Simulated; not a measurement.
The reference is Ga2Pt (space group Fm-3m, No. 225; a = 5.9209 Å). Axes: x, y, z lie along the cube axes.

The values are results of DFT with PBEsol, PAW potentials and a 420 eV plane-wave cutoff, no SOC, not measurements.

Free-standing slabs (3 atom(s) a layer) normal to [111] with 15 Å of vacuum; in-plane cell held at bulk.

One change was made to it. Results:

```csv
quantity,base,after
shortest interatomic distance,4.845 bohr,4.744 bohr
excess energy per area of both faces (slab less bulk energy over the cell's area: twice a surface energy) (uncertain by up to 0.09 J/m²),–,1.9 J/m²
band gap,zero,zero
```

Problem. Which change produced these results?
A. 2 layers
B. 3 layers
C. 6 layers

Solution. B, 3 layers. For comparison, the shortest interatomic distance in the other runs: 2 layers gives 4.781 bohr; 6 layers gives 4.762 bohr.

The excess energy carries the mismatch between the slab's and the bulk's meshes. Stability against distortions was not tested. The final runs are not spin-polarised.
